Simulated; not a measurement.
Consider this model of liquid or glassy (it is in mid-quench) Ge₄₈. The frame is taken from the quench, at a set temperature of 1015 K (mean kinetic temperature of the ramp that ends there 1005 K), run with the CHGNet potential and a short-range wall. The volume is set by the preparation, not predicted. It is a model cell: composition and starting density were chosen by hand, and all elements were melted together. Levels lie close to the Fermi energy in this frame, and no moments were tried. The stretch lasted under a few ps.

```
Ge
1.0
   10.37615     0.00000     0.00000
    0.00000    10.37615     0.00000
    0.00000     0.00000    10.37615
Ge
48
Direct
  0.49255   0.93931   0.69875
  0.62412   0.42295   0.99377
  0.17596   0.72253   0.21221
  0.72714   0.02692   0.23257
  0.29194   0.83184   0.91664
  0.58556   0.87651   0.36030
  0.80337   0.79901   0.79019
  0.94678   0.55249   0.80275
  0.58745   0.42710   0.42278
  0.36269   0.03702   0.23573
  0.13059   0.35757   0.97180
  0.06141   0.01181   0.72079
  0.66840   0.17418   0.47206
  0.57981   0.68374   0.68951
  0.83778   0.49735   0.19660
  0.22017   0.90328   0.40090
  0.49671   0.59992   0.27871
  0.32696   0.69393   0.39311
  0.19410   0.82861   0.67346
  0.01308   0.64172   0.56853
  0.41661   0.38322   0.19015
  0.84895   0.76031   0.19393
  0.43039   0.19997   0.59265
  0.56388   0.89072   0.12645
  0.75341   0.47591   0.62870
  0.23186   0.10182   0.04528
  0.74591   0.67036   0.40548
  0.85466   0.00242   0.86780
  0.33239   0.40775   0.55970
  0.86165   0.00041   0.59750
  0.80846   0.28484   0.32989
  0.25154   0.22516   0.36053
  0.04826   0.26242   0.16933
  0.62644   0.25932   0.18682
  0.48058   0.99779   0.92036
  0.86177   0.33012   0.97516
  0.57307   0.19486   0.81691
  0.87051   0.28509   0.71297
  0.06634   0.38663   0.54071
  0.35349   0.37713   0.90640
  0.96288   0.83314   0.40685
  0.21798   0.21792   0.74663
  0.34730   0.63851   0.07082
  0.04738   0.13937   0.49153
  0.64036   0.74424   0.94382
  0.07107   0.47706   0.30473
  0.36609   0.55855   0.73401
  0.97284   0.72310   0.96340
```

Method: PBE, scalar-relativistic without spin-orbit coupling (plane waves to 420 eV, PAW). Sampling: one k-point at (1/4, 1/4, 1/4); Fermi-Dirac width 0.1 eV; no spin polarisation. One k-point is coarse where levels lie close to the Fermi energy, as here: forces can move by some tenths of an eV/Å on a denser mesh.

What static pressure (without the ions' kinetic part) does the frame have on this sampling and cutoff?

0.84 GPa

What forces act on the atoms?


```tsv
atom	Fx	Fy	Fz
Ge1	-0.26	-0.80	-1.62
Ge2	-0.18	0.23	-0.17
Ge3	-1.31	-0.28	-0.21
Ge4	1.56	0.86	-0.01
Ge5	-0.32	0.05	-0.23
Ge6	-0.76	-0.37	1.59
Ge7	0.18	-1.40	-1.68
Ge8	-0.03	-0.87	-0.64
Ge9	0.13	-0.12	0.61
Ge10	0.53	-0.09	0.49
Ge11	-0.32	0.44	-0.72
Ge12	0.63	1.29	1.11
Ge13	-0.74	-1.26	1.33
Ge14	0.13	0.12	0.14
Ge15	-0.10	0.02	-0.13
Ge16	-0.43	0.66	0.17
Ge17	1.17	0.21	-0.71
Ge18	-0.27	-0.42	1.43
Ge19	1.05	-1.11	-0.31
Ge20	0.13	0.02	0.61
Ge21	-0.48	-0.38	-0.19
Ge22	0.09	0.55	-0.33
Ge23	0.71	-1.31	0.18
Ge24	-1.01	-0.26	-1.08
Ge25	-0.59	1.04	-0.50
Ge26	-0.47	-0.15	-0.62
Ge27	-0.15	-0.56	0.30
Ge28	0.56	1.77	0.89
Ge29	-0.71	0.49	-0.90
Ge30	-1.29	-0.27	-1.20
Ge31	2.13	0.84	-0.08
Ge32	0.37	0.30	0.02
Ge33	-0.19	-0.68	0.43
Ge34	-0.69	-0.65	-0.61
Ge35	-0.50	0.27	1.41
Ge36	0.16	0.21	-0.14
Ge37	0.21	0.62	-0.25
Ge38	0.15	-0.78	0.47
Ge39	0.34	0.22	0.20
Ge40	1.28	0.31	0.24
Ge41	-0.01	0.46	0.15
Ge42	-0.51	-0.41	-0.08
Ge43	0.35	-0.06	-0.83
Ge44	-0.07	-0.04	-0.39
Ge45	-1.00	-0.92	0.58
Ge46	0.05	0.48	-0.27
Ge47	0.13	0.87	0.55
Ge48	0.37	0.84	0.98
```
(forces in eV/Å)
